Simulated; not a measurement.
## A computed series for BP: response to strain

Take BP in the zinc blende structure (space group F-43m, No. 216; a = 4.548 Å) as the base. Axes: x, y, z lie along the cube axes.

Strains are applied to the cell and any free atomic positions relax.

Computed with PBE (PAW; 420 eV plane waves; scalar-relativistic without spin-orbit coupling), earlier PAW set.

Candidates:
(a) tensor shear ε_xy = +2.85 %
(b) uniaxial strain ε_yy = −1.46 %
(c) isotropic strain −3.43 %

Notes on the quantities. energy relative to the base: free energy F.

Question: Order them by energy relative to the base, lowest first.

Answer: (b) uniaxial strain ε_yy = −1.46 % (+2.7 meV/atom), (a) tensor shear ε_xy = +2.85 % (+22 meV/atom), (c) isotropic strain −3.43 % (+69 meV/atom)

No phonon test of stability was made.
